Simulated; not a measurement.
**4 layers of WSe2, started at parallel, no shift (WSe2 trigonal-prismatic (1H); facing Se atop Se, which symmetry holds and which is mostly a maximum against sliding)**

Methods: PBE+D3(BJ) (plane waves to 420 eV, PAW); PBE+D3(BJ) with spin-orbit coupling (plane waves to 420 eV, PAW). Geometries and values that name no level are of the first. Values not marked SOC have no spin–orbit coupling. Its k-point mesh 12×12×1, Fermi–Dirac width 0.01 eV. A dipole correction is on.

- gap between facing atomic planes = 3.64, 3.64, 3.64 Å
- step of the vacuum level across the stack (top less bottom) = 0.00 eV
- PBE gap over the mesh and listed points off it = 1.34 eV, indirect (lowest direct gap 1.62 eV)
- valence and conduction edges under the vacuum level of the lower face = 5.02 and 3.68 eV
- PBE+SOC gap at the same geometry = 1.02 eV

```
CELL_PARAMETERS angstrom
      3.28548     0.00000     0.00000
     -1.64274     2.84531     0.00000
      0.00000     0.00000    40.74000
ATOMIC_POSITIONS crystal
  Se 0.66667 0.33333 0.20059
  W  0.33333 0.66667 0.24193
  Se 0.66667 0.33333 0.28326
  Se 0.66667 0.33333 0.37266
  W  0.33333 0.66667 0.41398
  Se 0.66667 0.33333 0.45530
  Se 0.66667 0.33333 0.54468
  W  0.33333 0.66667 0.58599
  Se 0.66667 0.33333 0.62731
  Se 0.66667 0.33333 0.71677
  W  0.33333 0.66667 0.75809
  Se 0.66667 0.33333 0.79944
```
